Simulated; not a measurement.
# Converging the plane-wave cutoff: Mo3Si (Pmm2, 8 atoms in the cell)

```
Mo3Si
1.0
    4.86555     0.00000     0.00000
    0.00000     4.86555     0.00000
    0.00000     0.00000     4.86555
Si Mo
2 6
Direct
  0.50000   0.50000   0.51028
  0.00000   0.00000   0.00000
  0.25000   0.00000   0.50000
  0.50000   0.25000   0.00000
  0.50000   0.75000   0.00000
  0.75000   0.00000   0.50000
  0.00000   0.50000   0.75000
  0.00000   0.50000   0.25000
```

Method: PBE (plane waves, PAW).

Base settings: basis.ecutwfc = 420 eV; kpoints.mp_grid.grid = 3 3 3; hamiltonian.xc = pbe; hamiltonian.pseudopotentials = {kind: paw} (the program's default PAW files); scf.occupations.method = fermi_dirac; scf.occupations.width = 0.1 eV.

The second cell is the first with its lattice scaled by 0.98.

The mesh stays at the base's, so the ladder's end is converged at best in this setting alone.

The first pressure column holds the program's estimate of the finite-basis (Pulay) stress, which hides part of the cutoff error; the other is without it.

Only quantities that move along the ladder and can be compared are tabulated.

The count of work is k-points × plane waves × bands × iterations; it is no time. 

The starting cell has typed, rounded lattice constants, without a prior relaxation at this level. Its lattice was rescaled by up to half a per cent. One atom was moved a little off its site on purpose. Spin polarisation is off. In the base run, with a pressure of about 6 GPa the cell is away from its equilibrium volume at this level. Without a gap this mesh is coarse (it stands for a supercell whose shortest vector is 15 Å).

```tsv
basis.ecutwfc	free energy less the last step's (meV/atom)	energy of the compressed cell less the first (meV/atom)	pressure (GPa)	pressure without the Pulay estimate (GPa)	largest difference of a force vector from the last step's (eV/Å)	count of work / last
145 eV	16500.66	-306.96	-13.94	-550.09	0.101	0.073
170 eV	7747.90	-249.83	4.54	-310.04	0.032	0.082
190 eV	3699.65	267.40	11.46	-172.15	0.026	0.096
210 eV	1837.41	129.91	7.55	-96.73	0.033	0.095
230 eV	910.29	88.10	6.00	-52.80	0.015	0.11
250 eV	406.69	93.14	4.95	-24.72	0.002	0.12
295 eV	59.93	75.61	5.52	-0.42	0.006	0.16
335 eV	8.32	77.54	5.76	4.76	0.001	0.19
380 eV	1.84	76.99	5.70	5.61	0.000	0.23
420 eV	1.04	76.94	5.69	5.65	0.000	0.27
460 eV	0.51	76.95	5.69	5.65	0.000	0.30
505 eV	0.20	76.89	5.68	5.67	0.000	0.35
565 eV	0.10	76.87	5.68	5.67	0.000	0.41
630 eV	0.07	76.86	5.68	5.67	0.000	0.49
735 eV	0.04	76.86	5.68	5.67	0.000	0.62
840 eV	0.01	76.85	5.68	5.67	0.000	0.76
1010 eV	0.00	76.85	5.68	5.67	0.000	1.0
```

Coarsest basis.ecutwfc that holds the forces within 0.005 eV/Å of the last step, with all finer ones: 335 eV, at 0.19 of the last step's count of work; the step before is off by 0.006 eV/Å.

Coarsest basis.ecutwfc that holds the free energy within 2 meV/atom of the last step, with all finer ones: 380 eV, at 0.23 of the last step's count of work; the step before is off by 8.3 meV/atom.

Coarsest basis.ecutwfc that holds the pressure without the Pulay estimate within 0.2 GPa of the last step, with all finer ones: 380 eV, at 0.23 of the last step's count of work; the step before is off by 0.92 GPa.

The energy difference between the two cells stays within 1 meV/atom of the last step's from 335 eV on, the total only from 460 eV on: much of the error is common to both cells and cancels.

At the lowest cutoff the pressure without the Pulay estimate lies 556 GPa under the last step's, the usual sign of Pulay stress in an incomplete plane-wave basis.

Keys are those of the program.
